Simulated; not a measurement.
(Al,Ga)2O3: Al$_{5}$Ga$_{3}$O$_{12}$

A 60-atom cell of (Al,Ga)2O3 started in the corundum structure, site fractions Al 0.625, Ga 0.375, short-range order -0.60 in the first shell of the mixed sites (0 is random, a negative value favours unlike neighbours), space group P1 at the end.

The mixing enthalpy is taken against the end members in the corundum type (which need not be the stable form of Ga2O3), relaxed in the same cell and mesh.

These are PBE (plane waves to 420 eV, PAW) values and carry that method's errors. Scalar-relativistic, without spin–orbit coupling; PBE gaps are too small against experiment. Its k-point mesh 3×4×2, Fermi–Dirac width 0.01 eV.

* **volume per atom**: 9.24 Å³
* **Al–O bonds**: 1.946 Å on average, from 1.869 to 2.032 (90)
* **Ga–O bonds**: 2.010 Å on average, from 1.914 to 2.127 (54)
* **mixing enthalpy per site of the mixed sublattice**: 31 meV
* **departure of the mean lattice parameter from Vegard's line**: under 0.15 %, inside the noise of the relaxations
* **PBE gap over the mesh and listed points off it**: 4.04 eV

```
CELL_PARAMETERS angstrom
      7.35638     4.24734    -0.00032
     -2.45181     4.24678     0.00006
     -0.00052    -0.00010    13.30935
ATOMIC_POSITIONS crystal
  Al 0.99984 0.00007 0.85407
  Al 0.50013 0.49993 0.85420
  Ga 0.33353 0.00052 0.18609
  Al 0.16858 0.50027 0.51702
  Ga 0.83316 0.49943 0.18645
  Al 0.66473 0.99984 0.51764
  Al 0.00244 0.00127 0.35213
  Al 0.49762 0.49870 0.35325
  Al 0.33335 0.99984 0.68654
  Al 0.16675 0.49995 0.01562
  Al 0.83324 0.50022 0.68591
  Al 0.66657 0.00004 0.01567
  Al 0.00004 0.99907 0.14322
  Al 0.50000 0.50088 0.14347
  Al 0.33320 0.00031 0.48217
  Ga 0.16636 0.49987 0.81027
  Ga 0.83352 0.49967 0.47740
  Ga 0.66696 0.00015 0.81008
  Ga 0.00061 0.00003 0.64325
  Ga 0.49931 0.49997 0.64332
  Al 0.33325 0.99991 0.98107
  Ga 0.16743 0.50104 0.30995
  Al 0.83342 0.50005 0.98121
  Ga 0.66602 0.99891 0.30962
  O  0.01890 0.66298 0.41808
  O  0.51088 0.16022 0.42004
  O  0.35214 0.66373 0.75200
  O  0.17750 0.15592 0.08116
  O  0.85283 0.16516 0.75278
  O  0.67767 0.65560 0.08126
  O  0.82300 0.13903 0.41851
  O  0.32385 0.65470 0.41956
  O  0.15637 0.13888 0.75238
  O  0.98911 0.65514 0.08112
  O  0.65548 0.63915 0.75243
  O  0.48911 0.15635 0.08129
  O  0.99124 0.36283 0.58550
  O  0.48626 0.86167 0.58344
  O  0.32266 0.34648 0.91952
  O  0.14725 0.85484 0.24930
  O  0.82265 0.84640 0.91967
  O  0.64680 0.35421 0.25073
  O  0.82334 0.80470 0.58577
  O  0.32560 0.29941 0.58321
  O  0.16539 0.81080 0.91949
  O  0.99956 0.29351 0.25065
  O  0.66549 0.31072 0.91971
  O  0.49895 0.79300 0.24936
  O  0.18786 0.83830 0.58315
  O  0.68547 0.33326 0.58580
  O  0.51181 0.84280 0.91960
  O  0.35360 0.35301 0.25002
  O  0.01195 0.34275 0.91960
  O  0.85399 0.85141 0.24996
  O  0.16551 0.18919 0.41953
  O  0.65806 0.69385 0.41854
  O  0.49131 0.19604 0.75250
  O  0.33331 0.68863 0.08096
  O  0.99169 0.69709 0.75231
  O  0.83336 0.18831 0.08146
```
